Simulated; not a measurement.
```xyz
16
Lattice="0.0000 5.8050 5.8050 5.8139 -0.0022 5.8072 5.8139 5.8072 -0.0022" Properties=species:S:1:pos:R:3 pbc="T T T"
Mg    -0.0078     0.0000     0.0000
Mg     2.9065     2.9134     0.0087
Cd     2.9075     0.0109     2.9156
Mg     5.8060     2.9025     2.9025
Cd     0.0099     2.9025     2.9025
Cd     2.9075     5.7941     2.8894
Mg     2.9065     2.8917     5.7964
Cd     5.8237     5.8050     5.8050
S      1.4538     1.4509     1.3754
S      4.3978     4.3188     1.4141
S      4.3978     1.4862     4.3909
S      7.2676     4.2779     4.3534
S      1.4538     4.3542     4.4297
S      4.3202     7.2965     4.3918
S      4.3202     4.3136     7.2183
S      7.2676     7.3322     7.2567
```

The mixing enthalpy is taken against the end members in the zinc blende type (which need not be the stable form of MgS and CdS), relaxed in the same cell and mesh.

Calculation: PBE (plane waves to 420 eV, PAW). Spin–orbit coupling is left out; PBE gaps are too small against experiment. Its k-point mesh 4×4×4, Fermi–Dirac width 0.01 eV.

Problem. Give the composition and order of this alloy cell, and its volume, bond lengths, mixing enthalpy and gap.

Solution. A 16-atom cell of (Mg,Cd)S started in the zinc blende structure, site fractions Mg 0.500, Cd 0.500, short-range order -0.17 among the nearest mixed sites (0 is random, a negative value favours unlike neighbours), space group Ima2 at the end, an ordered arrangement that its symmetry holds.
| Item | Value |
|---|---|
| volume per atom | 24.51 Å³ |
| Mg–S bonds (within 1.22 times the sum of covalent radii) | 2.478 Å on average, from 2.458 to 2.491 (16) |
| Cd–S bonds (within 1.22 times the sum of covalent radii) | 2.555 Å on average, from 2.546 to 2.564 (16) |
| mixing enthalpy per site of the mixed sublattice | 5 meV |
| departure of the mean lattice parameter from Vegard's line | under 0.15 %, inside the noise of the relaxations |
| PBE gap over the mesh and listed points off it | 1.97 eV |
